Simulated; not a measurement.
The reference is Cu$_{3}$N (space group Pm-3m, No. 221).

```
Cu3N
1.0
    3.76491     0.00000     0.00000
    0.00000     3.76491     0.00000
    0.00000     0.00000     3.76491
N Cu
1 3
Direct
  0.00000   0.00000   0.00000
  0.50000   0.00000   0.00000
  0.00000   0.00000   0.50000
  0.00000   0.50000   0.00000
```

The other end (x = 1) is Ga3N (space group Pm-3m, No. 221; a hypothetical phase, not in the database extracts checked): 19.65 Å³/atom, gap zero; this end may not be an ambient phase.

Method: Kohn–Sham DFT with the PBEsol functional, run with PAW and 420 eV plane waves, no spin-orbit coupling.

Ga replaces a fraction x of Cu; each row is one arrangement (x, atoms in the cell, starting space group or random), fully relaxed.

One change was made to it. Results:

```csv
quantity,base,after
deviation of the volume from the linear (Vegard-type) interpolation,–,-1.7 %
mixing energy (to 0.01 eV only: unlike meshes or grids) (against an end that may be hypothetical),–,-0.13 eV/atom
shortest interatomic distance,1.882 Å,1.810 Å
```

What was done to the base?
A. x(Ga) = 0.5, 8 atoms, Pmmm
B. x(Ga) = 0.667, 4 atoms, P4/mmm
C. x(Ga) = 0.333, 8 atoms, Pmm2
D. x(Ga) = 0.167, 8 atoms, P4/mmm

C, x(Ga) = 0.333, 8 atoms, Pmm2. For comparison, the mixing energy in the other runs: x(Ga) = 0.667, 4 atoms, P4/mmm gives +0.01 eV/atom; x(Ga) = 0.167, 8 atoms, P4/mmm gives +0.07 eV/atom; x(Ga) = 0.5, 8 atoms, Pmmm gives +0.02 eV/atom.

Each cell is one ordered arrangement of few atoms, which overstates ordering effects compared with a random alloy. No phonon test of stability was made. All final runs are without spin polarisation. Ga3Cu3N2 has a high density of states at the Fermi level and may be magnetic at this level. Under x(Ga) = 0.333, 8 atoms, Pmm2, x(Ga) = 0.667, 4 atoms, P4/mmm and x(Ga) = 0.5, 8 atoms, Pmmm the cell changed shape so far that it is another structure. Gaps under 0.05 eV, about the width of the smearing, are given as zero. A zero or small gap of GaCu2N and Cu3N can be the functional's error rather than a property of the material.
